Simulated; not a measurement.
The reference is InP in the zinc blende structure (space group F-43m, No. 216).

```yaml
crystal:
  lattice:
    - [0.00000, 2.97976, 2.97976]
    - [2.97976, 0.00000, 2.97976]
    - [2.97976, 2.97976, 0.00000]
  atoms:
    - { symbol: In, position: [0.00000, 0.00000, 0.00000] }
    - { symbol: P, position: [0.25000, 0.25000, 0.25000] }
```

Cartesian axes are those of the cell as printed.

Level of theory: Kohn–Sham DFT with the PBE functional, run with PAW and 420 eV plane waves, without spin-orbit coupling.

Strains are applied to the cell and any free atomic positions relax; under biaxial strain the out-of-plane vector relaxes too.

One change was made to it. Results:

```tsv
quantity	base	after
pressure (mean of the normal stresses, compression positive)	0.00 GPa	-1.03 GPa
volume per atom	26.46 Å³	26.94 Å³
```

**Question.** Name the change that was made.
A) biaxial strain −1.25 %, plane normal [111], relaxed out of plane
B) biaxial strain −0.83 %, plane normal [111], relaxed out of plane
C) biaxial strain +2.50 %, plane normal [111], relaxed out of plane
D) biaxial strain +1.25 %, plane normal [111], relaxed out of plane
E) biaxial strain +0.42 %, plane normal [111], relaxed out of plane

**Answer.** D, biaxial strain +1.25 %, plane normal [111], relaxed out of plane. For comparison, the pressure in the other runs: biaxial strain +0.42 %, plane normal [111], relaxed out of plane gives -0.36 GPa; biaxial strain −0.83 %, plane normal [111], relaxed out of plane gives 0.73 GPa; biaxial strain +2.50 %, plane normal [111], relaxed out of plane gives -1.95 GPa; biaxial strain −1.25 %, plane normal [111], relaxed out of plane gives 1.12 GPa.

Stability against distortions was not tested.
